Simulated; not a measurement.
## CrGe: response to strain

Start from CrGe (space group P2_13, No. 198; ferromagnetic; a cell from a computed database, its experimental status unchecked).

```
CrGe
1.0
    4.70019     0.00000     0.00000
    0.00000     4.70019     0.00000
    0.00000     0.00000     4.70019
Cr Ge
4 4
Cartesian
  0.64647   0.64647   0.64647
  1.70363   4.05372   2.99656
  2.99656   1.70363   4.05372
  4.05372   2.99656   1.70363
  3.97342   3.97342   3.97342
  3.07686   0.72677   1.62332
  1.62332   3.07686   0.72677
  0.72677   1.62332   3.07686
```

Cartesian axes are those of the cell as printed.

Strains are applied to the cell and any free atomic positions relax; under biaxial strain the out-of-plane vector relaxes too.

Method: PBEsol, PAW, cutoff 420 eV, spin-orbit coupling left out.

Notes on the quantities. pressure: mean of the normal stresses, compression positive; energy relative to the base: free energy F.

```csv
variant,pressure,energy relative to the base,space group,largest site moment
base,0.0 GPa,0 meV/atom,P2_13 (No. 198),0.69 μB
"biaxial strain +1.85 %, plane normal [001], relaxed out of plane",-3.8 GPa,+8.8 meV/atom,P2_12_12_1 (No. 19),0.80 μB
"biaxial strain +2.16 %, plane normal [111], relaxed out of plane",-4.5 GPa,+12 meV/atom,R3 (No. 146),0.84 μB
isotropic strain −1.11 %,6.3 GPa,+8.1 meV/atom,P2_13 (No. 198),0.53 μB
uniaxial strain ε_zz = +3.70 %,-5.5 GPa,+15 meV/atom,P2_12_12_1 (No. 19),0.84 μB
```

Other magnetic orders, which the real material may have, were not ruled out. Without a gap, meshes like the base's 10×10×10 leave anisotropic stresses uncertain by several tenths of a GPa, and small strain energies with them. No phonon test of stability was made.
